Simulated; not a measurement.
**A computed series for ZnCu2GeS4: response to strain**

Base system: ZnCu2GeS4 (space group I-4, No. 82; a = 5.3598 Å, c = 10.6506 Å). Axes: x, y, z lie along a, b, c of the conventional cell.

Strains are applied to the cell and any free atomic positions relax.

The values are results of PBE, PAW, 420 eV (spin-orbit coupling left out), earlier PAW set, not measurements.

Notes on the quantities. energy relative to the base: free energy F; pressure: mean of the normal stresses, compression positive.

```json
[
 {"variant": "base", "energy relative to the base": "0 meV/atom", "pressure": "0.0 kbar", "volume per atom": "19.12 Å³", "band gap": "0.47 eV", "electron mass": "0.10 mₑ along c, 0.11 mₑ across (at Γ)"},
 {"variant": "uniaxial strain ε_yy = +2.58 %", "energy relative to the base": "+3.9 meV/atom", "pressure": "-17.5 kbar", "volume per atom": "19.62 Å³", "band gap": "0.36 eV", "electron mass": "0.096 mₑ along x, 0.11 mₑ along y, 0.086 mₑ along z (at Γ)"},
 {"variant": "uniaxial strain ε_zz = +2.98 %", "energy relative to the base": "+5.2 meV/atom", "pressure": "-20.2 kbar", "volume per atom": "19.69 Å³", "band gap": "0.37 eV", "electron mass": "0.084 mₑ along z, 0.090 mₑ across (at Γ)"},
 {"variant": "tensor shear ε_yz = −0.66 %", "energy relative to the base": "+0.5 meV/atom", "pressure": "0.0 kbar", "volume per atom": "19.12 Å³", "band gap": "0.46 eV", "electron mass": "0.10 mₑ along z, 0.11 mₑ across (at Γ)"}
]
```

Masses are band curvatures over ±0.01 Å⁻¹ around the edge. No phonon test of stability was made. All final runs are without spin polarisation.
